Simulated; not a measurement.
The starting structures come from a database of crystals and need not be the phases stable at ambient conditions.

Inside the gap of an insulator the Bloch states are evanescent, with a wavenumber k + iκ along the transport direction.

Given:

```
CELL_PARAMETERS angstrom
      6.08779     0.00000     0.00000
      0.00000     6.43770     0.00000
      0.00000     3.21885     1.85840
ATOMIC_POSITIONS crystal
  Hf 0.00000 0.00000 0.00000
  Se 0.26079 0.33333 0.00000
  Se 0.73921 0.66667 0.00000
```

The cell was relaxed by PBE-D3(BJ); by r2SCAN it stands under a pressure of 1.6 GPa.

Transport runs along the normal of the first two printed cell vectors, the (110) plane of the conventional cell.

The gap is the functional's own, uncorrected, and κ follows it; spin-orbit coupling is left out. Mid-gap means the computed energy nearest the middle.

Q: State the band gap and the smallest decay constant κ at mid-gap according to r2SCAN run with an electronic-structure code.

A: Gap 0.58 eV on a 6×16×16 mesh; κ = 0.094 1/Å, at the zone centre.
